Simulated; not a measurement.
**BaTiO3: pressure series**

Base system: BaTiO3 in the cubic perovskite structure (space group Pm-3m, No. 221; a = 3.970 Å).

Cell and atoms are relaxed at each pressure.

The values are results of PBEsol (PAW; 420 eV plane waves; no spin-orbit coupling), not measurements.

| case | band gap | volume per atom | smallest direct gap |
|---|---|---|---|
| base | 1.82 eV | 12.51 Å³ | 1.89 eV |
| pressure −2 GPa | 1.79 eV | 12.66 Å³ | 1.88 eV |
| pressure −1 GPa | 1.80 eV | 12.58 Å³ | 1.89 eV |
| pressure 0.3 GPa | 1.82 eV | 12.49 Å³ | 1.89 eV |
| pressure 0.7 GPa | 1.82 eV | 12.47 Å³ | 1.90 eV |
| pressure 1.5 GPa | 1.83 eV | 12.41 Å³ | 1.90 eV |
| pressure 3 GPa | 1.85 eV | 12.31 Å³ | 1.91 eV |
| pressure 5 GPa | 1.87 eV | 12.19 Å³ | 1.91 eV |
| pressure 7.5 GPa | 1.89 eV | 12.04 Å³ | 1.92 eV |
| pressure 10 GPa | 1.92 eV | 11.91 Å³ | 1.93 eV |

Load acts through the strain it causes; cell and atoms are relaxed under it. No phonon test of stability was made. No other phases were tried under pressure. The final runs are not spin-polarised. Many cubic perovskites are stable only at high temperature; tilts and polar distortions were not tested. This is not the structure that BaTiO3 has at room temperature and ambient pressure.
